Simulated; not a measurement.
# OH on the 1x1 (111) surface of fluorite (cut with top plane F), one in a 2x2 cell, started at the site 'over F at depth 1.6 Å'

Host crystal: fluorite, with a band gap (PBE, scalar-relativistic without spin-orbit coupling).

Level of theory: HSE06, at the PBE geometry and the start's symmetry (plane waves to 420 eV, PAW).

Set-up: 38 atoms, 8.0 Å thick at the start under the adsorbate (thin: gaps and levels are the slab's own); mesh 3x3x1; 0.01 eV smearing; dipole correction on; single point; no symmetry held, on the structure that PBE left; spin-polarised, ending with about 1.0 μB a cell; orders that need a larger cell were not tried, no spin-orbit, no U, no dispersion correction. The program's check for a lower electronic state was not made. It is one chosen start, not shown to be the lowest state of the adsorbate.

```
Item                                                                                                                                             Result
--------------------------------------------------------------------------------------  ---------------------------------------------------------------
adsorption energy against H2O(g) − ½ H2(g) at the same level                                                                                    2.73 eV
gap of the slab on its k-mesh                                                                                                                   4.45 eV
highest filled level below the top vacuum level                                                                                                 8.77 eV
change of the step from the bottom to the top vacuum level, against the clean slab                                                             -0.46 eV
height of the binding atom over the mean of the host atoms within 0.3 Å of the top one                                                          1.507 Å
magnetic moment of the cell                                                                                                                     1.00 μB
nearest host atoms of the binding atom                                                                           F at 2.20 Å, Ca at 2.43 Å, F at 3.03 Å
note                                                                                    in the relaxation the adsorbate left its starting site by 1.6 Å
```

A negative adsorption energy means that the adsorbate is more stable on the surface than in its reference.
